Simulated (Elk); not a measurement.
**A self-consistent single point of CaS (Fm-3m, 2 atoms in the cell) with Elk**

Method: PBEsol, all-electron FP-LAPW, Elk's shipped species files, APW+lo basis with extra local orbitals in Elk.

The input file:

```
tasks
  0

xctype
  22

tforce
  .true.

rgkmax
  8.0

gmaxvr
  18.0

lmaxapw
  10

lmaxo
  8

nxlo
  2

lorbcnd
  .true.

lradstp
  2

nrmtscf
  2.0

lmaxi
  4

stype
  0

swidth
  0.0001

scale
  7.622904628

avec
    0.0000000000    0.7071067812    0.7071067812
    0.7071067812    0.0000000000    0.7071067812
    0.7071067812    0.7071067812    0.0000000000

sppath
  './'

atoms
  2   : nspecies
  'Ca.in'   : spfname
  1   : natoms; atposl, bfcmt below
  0.0000000000  0.0000000000  0.0000000000    0.0 0.0 0.0
  'S.in'   : spfname
  1   : natoms; atposl, bfcmt below
  0.5000000000  0.5000000000  0.5000000000    0.0 0.0 0.0

ngridk
  8 8 8
```

Output, abridged:

```
│ Elk code version 10.2.4 │

All units are atomic (Hartree, Bohr, etc.)

│ Ground-state run starting from atomic densities │

Lattice vectors :
   0.000000000       5.390207555       5.390207555
   5.390207555       0.000000000       5.390207555
   5.390207555       5.390207555       0.000000000

Unit cell volume      :    313.2178188
Brillouin zone volume :   0.7919415772

Muffin-tin inner radius fraction :   0.1000000000E-01

Nuclei treated as point charges

Species :    1 (Ca)
 parameters loaded from : Ca.in
 name : calcium
 nuclear charge    :   -20.00000000
 electronic charge :    20.00000000
 atomic mass :    73057.72469
 muffin-tin radius :    2.400000000
 number of radial points in muffin-tin :    999
 atomic positions (lattice), magnetic fields (Cartesian) :
   1 :   0.00000000  0.00000000  0.00000000    0.00000000  0.00000000  0.00000000

Species :    2 (S)
 parameters loaded from : S.in
 name : sulphur
 nuclear charge    :   -16.00000000
 electronic charge :    16.00000000
 atomic mass :    58450.91926
 muffin-tin radius :    2.200000000
 number of radial points in muffin-tin :    799
 atomic positions (lattice), magnetic fields (Cartesian) :
   1 :   0.50000000  0.50000000  0.50000000    0.00000000  0.00000000  0.00000000

Total number of atoms per unit cell :    2

Spin treatment :
 spin-unpolarised

Number of Bravais lattice symmetries :   48
Number of crystal symmetries         :   48
Crystal has inversion symmetry
Real symmetric eigensolver will be used

k-point grid :      8     8     8
k-point offset :    0.000000000       0.000000000       0.000000000
k-point set is reduced with full crystal symmetry group
Total number of k-points :       29

Muffin-tin radius times maximum |G+k| :    8.000000000
 using average radius
Maximum |G+k| for APW functions       :    3.478260870
Maximum (1/2)|G+k|²                   :    6.049149338
Maximum |G| for potential and density :    18.00000000
 potential will be trimmed for |G| > 2 gkmax
Constant for pseudocharge density :   11
Radial integration step length :    2

G-vector grid sizes :     45    45    45
Number of G-vectors :    30827

Maximum angular momentum used for
 APW functions                      :   10
 outer part of muffin-tin           :    8
 inner part of muffin-tin           :    4

Total nuclear charge    :   -36.00000000
Total core charge       :    20.00000000
Total valence charge    :    16.00000000
Total excess charge     :    0.000000000
Total electronic charge :    36.00000000

Effective Wigner radius, rₛ :    1.275905326

Number of empty states         :    8
Total number of valence states :   16
Total number of core states    :   20

Conduction state local-orbitals added automatically
Total number of local-orbitals :  199

Exchange-correlation functional :     22     0     0
 PBEsol, Phys. Rev. Lett. 100, 136406 (2008)
 gradient requirement :    1
 generalised gradient approximation (GGA)

Smearing type :    0
 Gaussian
Smearing width :   0.1000000000E-03
Effective electronic temperature (K) :    31.57750248

Mixing type :    3
 Broyden mixing, J. Phys. A: Math. Gen. 17, L317 (1984)

Kohn-Sham potential initialised from atomic data

│ Self-consistent loop started │
│ Loop number : 1 │
 total energy                :     -1083.12285039
│ Loop number : 2 │
 total energy                :     -1083.06734967
RMS change in Kohn-Sham potential (target) :   0.2863795050     (  0.1000000000E-05)
Absolute change in total energy (target)   :   0.5550071731E-01 (  0.1000000000E-03)
│ Loop number : 3 │
 total energy                :     -1082.29419766
RMS change in Kohn-Sham potential (target) :   0.2415879338     (  0.1000000000E-05)
Absolute change in total energy (target)   :   0.7870271858     (  0.1000000000E-03)
│ Loop number : 4 │
 total energy                :     -1080.13263262
RMS change in Kohn-Sham potential (target) :   0.1130024837     (  0.1000000000E-05)
Absolute change in total energy (target)   :    2.358321843     (  0.1000000000E-03)
│ Loop number : 5 │
 total energy                :     -1078.87828061
RMS change in Kohn-Sham potential (target) :   0.3659165537E-01 (  0.1000000000E-05)
Absolute change in total energy (target)   :    1.843932467     (  0.1000000000E-03)
│ Loop number : 6 │
 total energy                :     -1078.43429921
RMS change in Kohn-Sham potential (target) :   0.9004273226E-02 (  0.1000000000E-05)
Absolute change in total energy (target)   :   0.9049645172     (  0.1000000000E-03)
│ Loop number : 7 │
 total energy                :     -1078.29241841
RMS change in Kohn-Sham potential (target) :   0.4781810627E-03 (  0.1000000000E-05)
Absolute change in total energy (target)   :   0.3681219327     (  0.1000000000E-03)
│ Loop number : 8 │
 total energy                :     -1078.29294234
RMS change in Kohn-Sham potential (target) :   0.2879888219E-03 (  0.1000000000E-05)
Absolute change in total energy (target)   :   0.9150655223E-01 (  0.1000000000E-03)
│ Loop number : 9 │
 total energy                :     -1078.29314732
RMS change in Kohn-Sham potential (target) :   0.6672562645E-04 (  0.1000000000E-05)
Absolute change in total energy (target)   :   0.2267165284E-01 (  0.1000000000E-03)
│ Loop number : 10 │
 total energy                :     -1078.29296250
RMS change in Kohn-Sham potential (target) :   0.2525655288E-04 (  0.1000000000E-05)
Absolute change in total energy (target)   :   0.5852730995E-02 (  0.1000000000E-03)
│ Loop number : 11 │
 total energy                :     -1078.29279419
RMS change in Kohn-Sham potential (target) :   0.3319763052E-05 (  0.1000000000E-05)
Absolute change in total energy (target)   :   0.1631495910E-02 (  0.1000000000E-03)
│ Loop number : 12 │
 total energy                :     -1078.29280988
RMS change in Kohn-Sham potential (target) :   0.7724137489E-06 (  0.1000000000E-05)
Absolute change in total energy (target)   :   0.3921838777E-03 (  0.1000000000E-03)
│ Loop number : 13 │
 total energy                :     -1078.29281492
RMS change in Kohn-Sham potential (target) :   0.1867244097E-06 (  0.1000000000E-05)
Absolute change in total energy (target)   :   0.9300242436E-04 (  0.1000000000E-03)
Convergence targets achieved

│ Loop number : 14 │

Energies :
 Fermi                       :     0.146331880232
 sum of eigenvalues          :     -617.714066287
 electron kinetic            :      1084.94152857
 core electron kinetic       :      1026.71251759
 Coulomb                     :     -2102.86407427
 Coulomb potential           :     -1623.79541329
 nuclear-nuclear             :     -147.040035299
 electron-nuclear            :     -2287.85266464
 Hartree                     :      332.028625675
 Madelung                    :     -1290.96636762
 xc potential                :     -78.8601815684
 exchange                    :     -58.7002150685
 correlation                 :     -1.67005106858
 total energy                :     -1078.29281183

Density of states at Fermi energy :   0.8212365549E-05
 (states/Hartree/unit cell)

Estimated indirect band gap :   0.8248705168E-01
 from k-point      1 to k-point     21
Estimated direct band gap   :   0.1125455322
 at k-point     21

Charges :
 core                        :    20.00000000
 valence                     :    16.00000000
 interstitial                :    3.273342905
 muffin-tins (core leakage)
  species :    1 (Ca)
   atom    1                 :    18.16696927     (  0.1976270347E-07)
  species :    2 (S)
   atom    1                 :    14.55968783     (  0.7161244597E-04)
 total in muffin-tins        :    32.72665710
 total calculated charge     :    35.99991904
 total charge                :    36.00000000
 error                       :   0.8096253228E-04

│ Self-consistent loop stopped │

Forces :
 species :    1 (Ca)
  atom :    1
   Hellmann-Feynman          :    -0.00000000   -0.00000000   -0.00000000
   IBS                       :     0.00000000    0.00000000    0.00000000
   total force               :    -0.00000000   -0.00000000   -0.00000000
   total magnitude           :     0.00000000
 species :    2 (S)
  atom :    1
   Hellmann-Feynman          :     0.00000000   -0.00000000   -0.00000000
   IBS                       :    -0.00000000    0.00000000    0.00000000
   total force               :     0.00000000    0.00000000    0.00000000
   total magnitude           :     0.00000000
```

The run converged in 14 iterations. The count includes the last loop, which Elk runs after its targets are met.

The starting cell comes from a database of computed structures (which also holds hypothetical and non-ambient phases and stackings), without a prior relaxation at this level. Values depend on the basis (sphere radii, cutoffs, local orbitals), which need not be converged.
